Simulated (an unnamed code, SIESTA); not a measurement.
An unnamed-code input for a relaxation of cell and atoms of BaCd₂P₂ (P-3m1, 5 atoms in the cell) (DFT, LDA (PW92), plane waves, PAW files made with PBE):

Unnamed-code input:
```yaml
crystal:
  lattice:
    - [4.39504700, 0.00000000, 0.00000000]
    - [-2.19752300, 3.80622200, 0.00000000]
    - [0.00000000, 0.00000000, 7.54250900]
  atoms:
    - { symbol: Ba, position: [0.00000000, 0.00000000, 0.00000000] }
    - { symbol: Cd, position: [0.66666700, 0.33333300, 0.36969000] }
    - { symbol: Cd, position: [0.33333300, 0.66666700, 0.63031000] }
    - { symbol: P, position: [0.66666700, 0.33333300, 0.73157000] }
    - { symbol: P, position: [0.33333300, 0.66666700, 0.26843000] }
kpoints:
  mp_grid:
    grid: [5, 5, 3]
hamiltonian:
  xc: lda
  pseudopotentials:
    paw: { folder: ./paw }
    kind: paw
scf:
  occupations:
    method: fermi_dirac
    width: 0.01
relax:
  cell: {}
output:
  forces: true
  eigenvalues: true
  stress: true
```

### Question
Write the same calculation as an input for SIESTA.

### Answer
This is the input that was run; spellings and numerical settings could be chosen otherwise.

```
# files in the folder: Ba.psml Cd.psml P.psml (PseudoDojo LDA standard)
SystemName  Ba(CdP)2
SystemLabel ba(cdp)2

NumberOfAtoms                5
NumberOfSpecies              3
%block ChemicalSpeciesLabel
  1 56 Ba
  2 48 Cd
  3 15 P
%endblock ChemicalSpeciesLabel
LatticeConstant              1.0 Ang
%block LatticeVectors
     4.395047000    0.000000000    0.000000000
    -2.197523000    3.806222000    0.000000000
     0.000000000    0.000000000    7.542509000
%endblock LatticeVectors
AtomicCoordinatesFormat      Bohr
%block AtomicCoordinatesAndAtomicSpecies
     0.000000000    0.000000000    0.000000000  1
     4.152722035    2.397569986    5.269293716  2
    -0.000003523    4.795147164    8.983982586  2
     4.152722035    2.397569986   10.427269345  3
    -0.000003523    4.795147164    3.826006958  3
%endblock AtomicCoordinatesAndAtomicSpecies

XC.functional                LDA
XC.authors                   PW92
PAO.BasisSize                DZP
PAO.EnergyShift              0.01 Ry
MeshCutoff                   300 Ry
%block kgrid.MonkhorstPack
    5   0   0  0.0
    0   5   0  0.0
    0   0   3  0.0
%endblock kgrid.MonkhorstPack
OccupationFunction           FD
ElectronicTemperature        10.0 meV

MaxSCFIterations             150
SCF.Mixer.Method             Pulay
SCF.Mixer.Weight             0.1
SCF.Mixer.History            8
SCF.DM.Tolerance             1.0E-04
Diag.ParallelOverK           true
MD.TypeOfRun                 CG
MD.Steps                     40
MD.MaxForceTol               0.02 eV/Ang
MD.VariableCell              true
MD.MaxStressTol              0.05 GPa
WriteForces                  true
Charge.Mulliken              end
```

Basis settings and potentials, where a program has them, do not carry over. This input uses DFT, LDA PW92, numerical atomic orbitals DZP, PseudoDojo LDA standard norm-conserving potentials (rewritten from UPF to PSML). LDA parametrisations can differ slightly between programs.

The starting cell comes from a database of computed structures (which also holds hypothetical and non-ambient phases and stackings), without a prior relaxation at this level. Its lattice was rescaled by a random factor within 2.5 % of one.
